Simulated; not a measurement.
```yaml
crystal:
  lattice:
    - [4.23929, 0.00000, 0.00000]
    - [0.00000, 4.23929, 0.00000]
    - [0.00000, 0.00000, 35.53058]
  atoms:
    - { symbol: Mg, position: [0.00000, 0.00000, 0.99693] }
    - { symbol: Se, position: [0.50000, 0.00000, 0.03889] }
    - { symbol: Mg, position: [0.50000, 0.50000, 0.08093] }
    - { symbol: Se, position: [0.00000, 0.50000, 0.12312] }
    - { symbol: Mg, position: [0.00000, 0.00000, 0.16529] }
    - { symbol: Se, position: [0.50000, 0.00000, 0.20748] }
    - { symbol: Mg, position: [0.50000, 0.50000, 0.24968] }
    - { symbol: Se, position: [0.00000, 0.50000, 0.29187] }
    - { symbol: Mg, position: [0.00000, 0.00000, 0.33406] }
    - { symbol: Se, position: [0.50000, 0.00000, 0.37624] }
    - { symbol: Mg, position: [0.50000, 0.50000, 0.41842] }
    - { symbol: Se, position: [0.00000, 0.50000, 0.46046] }
    - { symbol: Mg, position: [0.00000, 0.00000, 0.50242] }
    - { symbol: S, position: [0.50000, 0.00000, 0.53904] }
    - { symbol: Hg, position: [0.50000, 0.50000, 0.58126] }
    - { symbol: S, position: [0.00000, 0.50000, 0.62342] }
    - { symbol: Hg, position: [0.00000, 0.00000, 0.66550] }
    - { symbol: S, position: [0.50000, 0.00000, 0.70758] }
    - { symbol: Hg, position: [0.50000, 0.50000, 0.74968] }
    - { symbol: S, position: [0.00000, 0.50000, 0.79178] }
    - { symbol: Hg, position: [0.00000, 0.00000, 0.83385] }
    - { symbol: S, position: [0.50000, 0.00000, 0.87593] }
    - { symbol: Hg, position: [0.50000, 0.50000, 0.91809] }
    - { symbol: S, position: [0.00000, 0.50000, 0.96031] }
```

Values marked by level come from PBE (plane waves to 420 eV, PAW); HSE06 (plane waves to 420 eV, PAW); HSE06 with spin-orbit coupling (plane waves to 420 eV, PAW). Geometries and values that name no level are of the first. Values not marked SOC have no spin–orbit coupling. Its k-point mesh 7×7×1, Fermi–Dirac width 0.01 eV. HSE06 ran on meshes of its own (4×4×1, 5×5×4); its edges and gaps are taken over the mesh and over extra points off it, mostly where PBE has its edges.

This cell holds two materials in layers. Name them, and give its gap and band alignment.

A (001) superlattice of 6 double layers of MgSe and 6 of HgS (both in the zinc blende type), in-plane lattice that of MgSe; the first cation plane of HgS is replaced by that of MgSe, so both interfaces are alike; the cell holds Mg7Se6S6Hg5 (MgSe and HgS held in this type, which need not be the stable form). Offsets are the edge of HgS less that of MgSe.
```
Quantity                                                                    Result
------------------------------------------------------------------------  --------
PBE gap of the superlattice over the mesh and listed points off it         0.37 eV
HSE06 gap of the superlattice over the mesh and listed points off it       1.09 eV
HSE06+SOC gap of the superlattice over the mesh and listed points off it   1.07 eV
valence offset with the HSE06 line-up                                     +0.77 eV
conduction offset with the HSE06 line-up                                  -2.43 eV
```
